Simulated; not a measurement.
A structure of (Ga,Rh)2O3 alloy cell Ga11RhO18 (corundum start) off equilibrium:

```
CELL_PARAMETERS angstrom
      5.07094     0.00000     0.00000
     -2.53547     4.39156     0.00000
      0.00000     0.00000    13.65023
ATOMIC_POSITIONS crystal
  Ga 0.00000 0.00000 0.86153
  Ga 0.66667 0.33333 0.19059
  Ga 0.33333 0.66667 0.52370
  Ga 0.00000 0.00000 0.35658
  Ga 0.66667 0.33333 0.68662
  Ga 0.33333 0.66667 0.02411
  Ga 0.00000 0.00000 0.14482
  Ga 0.66667 0.33333 0.47580
  Ga 0.33333 0.66667 0.81042
  Rh 0.00000 0.00000 0.65228
  Ga 0.66667 0.33333 0.97888
  Ga 0.33333 0.66667 0.31108
  O  0.03021 0.66740 0.41478
  O  0.69193 0.00171 0.75146
  O  0.36311 0.33248 0.08236
  O  0.63719 0.96979 0.41478
  O  0.30978 0.30807 0.75146
  O  0.96937 0.63688 0.08236
  O  0.96978 0.34195 0.58090
  O  0.63533 0.66456 0.91615
  O  0.30288 0.99963 0.24889
  O  0.65805 0.62783 0.58090
  O  0.33544 0.97078 0.91615
  O  0.00037 0.30325 0.24889
  O  0.37217 0.03022 0.58090
  O  0.02923 0.36467 0.91615
  O  0.69675 0.69713 0.24889
  O  0.33260 0.36281 0.41478
  O  0.99829 0.69022 0.75146
  O  0.66752 0.03063 0.08236
```

These are PBE (plane waves to 420 eV, PAW) values and carry that method's errors. Scalar-relativistic, without spin–orbit coupling. Its k-point mesh 5×5×2, Fermi–Dirac width 0.01 eV.

Problem. What forces act on the atoms (eV/Å, in the order given), and what is the pressure?

Solution. 
```
atom      Fx      Fy      Fz
----  ------  ------  ------
Ga1    0.000   0.000  -0.248
Ga2    0.000   0.000   0.021
Ga3    0.000   0.000  -0.372
Ga4    0.000   0.000   0.075
Ga5    0.000   0.000  -0.484
Ga6    0.000   0.000  -0.063
Ga7    0.000   0.000   0.107
Ga8    0.000   0.000  -0.060
Ga9    0.000   0.000   0.229
Rh10   0.000   0.000   0.342
Ga11   0.000   0.000   0.006
Ga12   0.000   0.000   0.128
O13    0.042  -0.031  -0.004
O14    0.168   0.132  -0.070
O15   -0.014  -0.005  -0.001
O16   -0.048  -0.021  -0.004
O17    0.030  -0.212  -0.070
O18    0.003   0.014  -0.001
O19   -0.027  -0.259   0.202
O20   -0.059  -0.001   0.061
O21    0.014   0.000  -0.082
O22    0.238   0.106   0.202
O23    0.030  -0.051   0.061
O24   -0.007   0.012  -0.082
O25   -0.211   0.153   0.202
O26    0.029   0.052   0.061
O27   -0.007  -0.012  -0.082
O28    0.006   0.052  -0.004
O29   -0.198   0.080  -0.070
O30    0.011  -0.009  -0.001
```

Pressure: 0.14 GPa.
